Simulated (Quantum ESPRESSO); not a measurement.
Several settings converged on a (001) slab of In (cut from a parent of space group no. 139; 4 atoms in the cell)

```xyz
4
Lattice="3.2597 0.0000 0.0000 0.0000 3.2597 0.0000 0.0000 0.0000 21.4473" Properties=species:S:1:pos:R:3 pbc="T T T"
In     0.0000     0.0000     9.4824
In     1.6299     1.6299     7.0000
In     0.0000     0.0000    14.4473
In     1.6299     1.6299    11.9649
```

Base method: PBE, GBRV 1.5 ultrasoft (PBE) pseudopotentials (plane waves; Quantum ESPRESSO 7.5).

Base settings: ecutwfc = 40 Ry; ecutrho = 200 Ry; occupations = smearing; smearing = fd; degauss = 0.0073499 Ry; mixing_mode = local-TF; potentials = {In: in_pbe_v1.4.uspp.F.UPF}; K_POINTS = automatic 5 5 1 0 0 0; conv_thr = 1e-10 Ry; mixing_beta = 0.3.

The count of work is k-points × plane waves × bands × iterations; it is no time. Core times come from one kind of shared machine, to one figure; runs under 30 s give none.

**The vacuum**

The mesh stays at the base's, so the ladder's end is converged at best in this setting alone.

Only quantities that move along the ladder and can be compared are tabulated.

```tsv
vacuum between outermost atoms (Å)	free energy less the last step's (meV/atom)	largest difference of a force vector from the last step's (eV/Å)	count of work / last	core time / last (rough)
3.0	-75.44	0.387	0.17	–
5.0	-26.77	0.113	0.22	0.3
14.0	0.06	0.000	0.45	0.5
30.0	0.00	0.000	1.0	1
```

Smallest vacuum between outermost atoms (Å) that holds the free energy within 0.5 meV/atom of the last step, with all finer ones: 14.0; the step before is off by 27 meV/atom.

Smallest vacuum between outermost atoms (Å) that holds the forces within 0.01 eV/Å of the last step, with all finer ones: 14.0; the step before is off by 0.11 eV/Å.

**The k-point mesh**

Only quantities that move along the ladder and can be compared are tabulated.

```csv
K_POINTS,free energy less the last step's (meV/atom),largest difference of a force vector from the last step's (eV/Å),count of work / last,core time / last (rough)
automatic 2 2 1 0 0 0,83.97,0.882,0.043,0.09
automatic 4 4 1 0 0 0,43.20,0.255,0.073,0.2
automatic 5 5 1 0 0 0,-48.27,0.092,0.076,0.2
automatic 22 22 1 0 0 0,0.00,0.000,1.0,1
```

Coarsest K_POINTS that holds the forces within 0.02 eV/Å: not settled: the last two steps still differ by 0.092 eV/Å, over half the tolerance, so the ladder does not show it.

Coarsest K_POINTS that holds the free energy within 5 meV/atom: not settled: the last two steps still differ by 48 meV/atom, over half the tolerance, so the ladder does not show it.

**The plane-wave cutoff**

Moved along: ecutrho.

The mesh stays at the base's, so the ladder's end is converged at best in this setting alone.

Only quantities that move along the ladder and can be compared are tabulated.

```csv
ecutwfc,free energy less the last step's (meV/atom),largest difference of a force vector from the last step's (eV/Å),count of work / last,core time / last (rough)
20 Ry,11605.77,0.025,0.12,–
24 Ry,2679.18,0.011,0.16,–
28 Ry,530.11,0.005,0.23,0.4
40 Ry,145.41,0.000,0.34,0.4
80 Ry,0.00,0.000,1.0,1
```

Coarsest ecutwfc that holds the free energy within 5 meV/atom: not settled: the last two steps still differ by 150 meV/atom, over half the tolerance, so the ladder does not show it.

Coarsest ecutwfc that holds the forces within 0.01 eV/Å of the last step, with all finer ones: 28 Ry, at 0.23 of the last step's count of work and about 0.4 of the last step's time; the step before is off by 0.011 eV/Å.

On the base run: the starting cell has typed, rounded lattice constants, without a prior relaxation at this level. The slab is cut from that crystal, and its faces are unrelaxed. Its lattice was rescaled by up to half a per cent. Without a gap this mesh is coarse (it stands for a supercell whose shortest in-plane vector is 16 Å).
